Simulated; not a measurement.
A structure of (SiC)2/(AlN)8 wurtzite (10-10) superlattice on AlN (SiC held in this type, which need not be the stable form) off equilibrium:

```xyz
40
Lattice="3.1302 0.0000 0.0000 0.0000 5.0182 0.0000 0.0000 0.0000 27.0337" Properties=species:S:1:pos:R:3 pbc="T T T"
Si     0.0000     0.0000     0.0000
C      0.0000     1.8868     0.0000
Si     1.5651     2.5091     0.8911
C      1.5651     4.3959     0.8911
Si     1.5651     0.0000     2.6734
C      1.5651     1.8868     2.6734
Si     0.0000     2.5091     3.5645
C      0.0000     4.3959     3.5645
Al     0.0000     0.0000     5.3592
N      0.0000     1.8868     5.3592
Al     1.5651     2.5091     6.2628
N      1.5651     4.3959     6.2628
Al     1.5651     0.0000     8.0701
N      1.5651     1.8868     8.0701
Al     0.0000     2.5091     8.9737
N      0.0000     4.3959     8.9737
Al     0.0000     0.0000    10.7810
N      0.0000     1.8868    10.7810
Al     1.5651     2.5091    11.6846
N      1.5651     4.3959    11.6846
Al     1.5651     0.0000    13.4918
N      1.5651     1.8868    13.4918
Al     0.0000     2.5091    14.3955
N      0.0000     4.3959    14.3955
Al     0.0000     0.0000    16.2027
N      0.0000     1.8868    16.2027
Al     1.5651     2.5091    17.1063
N      1.5651     4.3959    17.1063
Al     1.5651     0.0000    18.9136
N      1.5651     1.8868    18.9136
Al     0.0000     2.5091    19.8172
N      0.0000     4.3959    19.8172
Al     0.0000     0.0000    21.6245
N      0.0000     1.8868    21.6245
Al     1.5651     2.5091    22.5281
N      1.5651     4.3959    22.5281
Al     1.5651     0.0000    24.3354
N      1.5651     1.8868    24.3354
Al     0.0000     2.5091    25.2390
N      0.0000     4.3959    25.2390
```

Calculation: PBE (plane waves to 420 eV, PAW). Spin–orbit coupling is left out. Its k-point mesh 8×5×1, Fermi–Dirac width 0.01 eV.

Q: What forces act on the atoms (eV/Å, in the order given), and what is the pressure?

A: 
| atom | Fx | Fy | Fz |
|---|---|---|---|
| Si1 | 0.000 | 0.087 | -0.341 |
| C2 | 0.000 | -0.508 | 1.502 |
| Si3 | 0.000 | -0.439 | -0.485 |
| C4 | 0.000 | 0.047 | -0.897 |
| Si5 | 0.000 | -0.439 | 0.485 |
| C6 | 0.000 | 0.047 | 0.897 |
| Si7 | 0.000 | 0.087 | 0.341 |
| C8 | 0.000 | -0.508 | -1.502 |
| Al9 | 0.000 | -0.384 | 0.824 |
| N10 | 0.000 | 0.861 | -0.924 |
| Al11 | 0.000 | 0.048 | 0.116 |
| N12 | 0.000 | 0.389 | 0.494 |
| Al13 | 0.000 | -0.489 | -0.084 |
| N14 | 0.000 | 0.330 | -0.129 |
| Al15 | 0.000 | -0.293 | 0.030 |
| N16 | 0.000 | 0.363 | 0.075 |
| Al17 | 0.000 | -0.378 | -0.013 |
| N18 | 0.000 | 0.357 | -0.021 |
| Al19 | 0.000 | -0.349 | 0.005 |
| N20 | 0.000 | 0.360 | 0.012 |
| Al21 | 0.000 | -0.361 | -0.002 |
| N22 | 0.000 | 0.358 | -0.004 |
| Al23 | 0.000 | -0.358 | 0.001 |
| N24 | 0.000 | 0.359 | 0.002 |
| Al25 | 0.000 | -0.358 | -0.001 |
| N26 | 0.000 | 0.359 | -0.002 |
| Al27 | 0.000 | -0.361 | 0.002 |
| N28 | 0.000 | 0.358 | 0.004 |
| Al29 | 0.000 | -0.349 | -0.005 |
| N30 | 0.000 | 0.360 | -0.012 |
| Al31 | 0.000 | -0.378 | 0.013 |
| N32 | 0.000 | 0.357 | 0.021 |
| Al33 | 0.000 | -0.293 | -0.030 |
| N34 | 0.000 | 0.363 | -0.075 |
| Al35 | 0.000 | -0.489 | 0.084 |
| N36 | 0.000 | 0.330 | 0.129 |
| Al37 | 0.000 | 0.048 | -0.116 |
| N38 | 0.000 | 0.389 | -0.494 |
| Al39 | 0.000 | -0.384 | -0.824 |
| N40 | 0.000 | 0.861 | 0.924 |

Pressure: 0.26 GPa.
